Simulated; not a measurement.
# (Al,Si)(P,Si): AlPSi4

A 54-atom cell of (Al,Si)(P,Si) started in the zinc blende structure, site fractions Al 0.333, Si 0.667, P 0.333, Si 0.667, short-range order in the first shell -0.06 on the Al/Si sites and -0.14 on the P/Si sites (0 is random, a negative value favours unlike neighbours), space group P1 at the end.

The mixing enthalpy is taken against the end members in the zinc blende type, relaxed in the same cell and mesh.

The numbers are results of PBE (plane waves to 420 eV, PAW), not measurements. No spin–orbit coupling; PBE gaps are too small against experiment. Its k-point mesh 2×2×2 shifted by 0.5, 0.5, 0.5, Fermi–Dirac width 0.01 eV.

- volume per atom = 20.83 Å³
- Si–Si bonds = 2.367 Å on average, from 2.300 to 2.439 (48)
- Al–Si bonds = 2.426 Å on average, from 2.382 to 2.476 (24)
- P–Si bonds = 2.365 Å on average, from 2.309 to 2.429 (24)
- Al–P bonds = 2.403 Å on average, from 2.321 to 2.460 (12)
- mixing enthalpy per site of the first mixed sublattice = 369 meV
- departure of the mean lattice parameter from Vegard's line = +0.4 %
- PBE gap over the mesh and listed points off it = 0.14 eV

```
CELL_PARAMETERS angstrom
     -0.01412     8.27080     8.22756
      8.24483    -0.01111     8.22453
      8.24847     8.27141    -0.01475
ATOMIC_POSITIONS crystal
  Al 0.00251 0.00183 0.00081
  Al 0.99870 0.00476 0.32813
  Si 0.00346 0.99858 0.66819
  Al 0.00510 0.33044 0.99796
  Si 0.00368 0.33413 0.32954
  Al 0.99953 0.33507 0.66490
  Si 0.00197 0.66243 0.00014
  Si 0.00540 0.65930 0.33497
  Si 0.00348 0.66184 0.66756
  Al 0.32965 0.00309 0.99963
  Si 0.33123 0.00009 0.33418
  Si 0.33238 0.00074 0.66732
  Al 0.32985 0.33415 0.99536
  Si 0.33009 0.33660 0.33182
  Si 0.32759 0.34161 0.66282
  Si 0.33573 0.66194 0.00252
  Si 0.33163 0.66510 0.33536
  Si 0.33096 0.66565 0.66786
  Si 0.66738 0.99831 0.00135
  Si 0.66592 0.00192 0.33320
  Al 0.66570 0.00653 0.66441
  Si 0.66122 0.33653 0.00372
  Si 0.66629 0.33571 0.33059
  Al 0.66632 0.32967 0.67038
  Si 0.66773 0.66522 0.99900
  Al 0.66912 0.66263 0.33233
  Si 0.66668 0.66398 0.67270
  P  0.08248 0.08290 0.08483
  Si 0.08207 0.08810 0.41865
  Si 0.08636 0.08037 0.74733
  Si 0.07840 0.41847 0.08819
  P  0.08318 0.41706 0.41360
  Si 0.08649 0.42003 0.74327
  Si 0.08163 0.74716 0.08732
  Si 0.08266 0.74506 0.41802
  Si 0.08062 0.75160 0.75099
  Si 0.42085 0.07790 0.08775
  Si 0.41549 0.08080 0.41856
  Si 0.41262 0.09229 0.74370
  Si 0.41693 0.41464 0.08318
  P  0.41543 0.41698 0.41633
  Si 0.41590 0.41911 0.74209
  P  0.41844 0.74654 0.08510
  Si 0.41422 0.75341 0.41777
  P  0.41822 0.75123 0.75029
  P  0.74691 0.08576 0.08558
  P  0.74400 0.09356 0.40671
  P  0.75904 0.07694 0.75756
  Si 0.74851 0.41420 0.08605
  Si 0.75684 0.40669 0.41813
  Si 0.74400 0.41762 0.75646
  P  0.75407 0.75289 0.07741
  Si 0.75379 0.74937 0.41917
  Si 0.75155 0.75146 0.74918
```
